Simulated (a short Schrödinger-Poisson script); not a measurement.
System: MOS inversion layer, ZrO2 on p-type Si(100), at 150 K.

From the gate side: 7.6 nm ZrO2; 980 nm Si, acceptors 1.9e17 cm⁻³.

Constants are typed, rounded textbook-type inputs, not results; the design itself was drawn at random and stands for no fabricated device. ZrO2: permittivity 25, conduction-band edge (eV) 1.45, gap (eV) 5.7, electron mass (mₑ) 0.3. Si: permittivity 11.7, conduction-band edge (eV) 0, gap (eV) 1.124, Nv at 300 K (cm⁻³) 3.1e19.

Channel valleys (confinement mass, in-plane density-of-states mass, number): Δ2 0.916, 0.19, 2; Δ4 0.19, 0.417, 4. At the gate the conduction-band edge of layer 1 lies 1.79 eV − eVg above the Fermi level of the channel; the field vanishes at the back. Gaps are held at their typed values at every temperature. Mesh 0.03 nm at interfaces.

Solved with a short Schrödinger-Poisson script written for these runs: 1D Poisson equation in equilibrium, electrons quantum, Hartree (BenDaniel-Duke, 12 states a valley, the channel's in-plane mass for all, wave functions ending at the dielectric), parabolic valleys, classical holes, full ionisation, no traps, pinning or gate leakage.

```
Vg (V)  electrons (cm⁻²)  C (μF/cm²)  Δ2 E0 (meV from the Fermi level)  Δ4 E0 (meV from the Fermi level)
------  ----------------  ----------  --------------------------------  --------------------------------
0.4               1.44e9       0.135                              95.6                             141.7
0.45             4.26e10       0.498                              51.6                              98.6
0.5              3.22e11        1.36                              24.6                              73.4
0.55             8.01e11        1.70                              11.3                              62.5
0.6              1.35e12        1.85                               2.7                              56.4
0.65             1.94e12        1.93                              -3.9                              52.3
0.7              2.55e12        1.99                              -9.5                              49.1
0.75             3.18e12        2.03                             -14.6                              46.5
0.8              3.81e12        2.06                             -19.2                              44.2
0.85             4.46e12        2.08                             -23.6                              42.2
0.9              5.11e12        2.10                             -27.8                              40.3
0.95             5.77e12        2.12                             -31.9                              38.5
1                6.43e12        2.13                             -35.9                              36.8
1.05             7.10e12        2.15                             -39.8                              35.2
1.1              7.77e12        2.16                             -43.6                              33.6
1.15             8.45e12        2.17                             -47.4                              32.1
```

Gate voltages with under 1e9 electrons/cm² are left out.

Task: At Vg = 1.15 V the lowest Δ2 subband lies at -47.4 meV from the Fermi level. How many electrons does it hold, and what share of all?

Result: The two-dimensional density of states is g m/(πħ²) = 1.59e11 cm⁻² meV⁻¹ (both spins), kT = 12.9 meV, so n = D kT ln(1 + exp(−E/kT)) = 7.57e12 cm⁻², 0.90 of the 8.45e12 cm⁻² in all.

Task: Compare the slope of the sheet density between 1.05 and 1.15 V with the geometric capacitance of the layers between gate and channel.

Result: q Δn/ΔV = 2.16 μF/cm²; ε0/Σ(t/ε) = 2.91 μF/cm². The ratio is 0.74: the channel acts as a further capacitance in series.
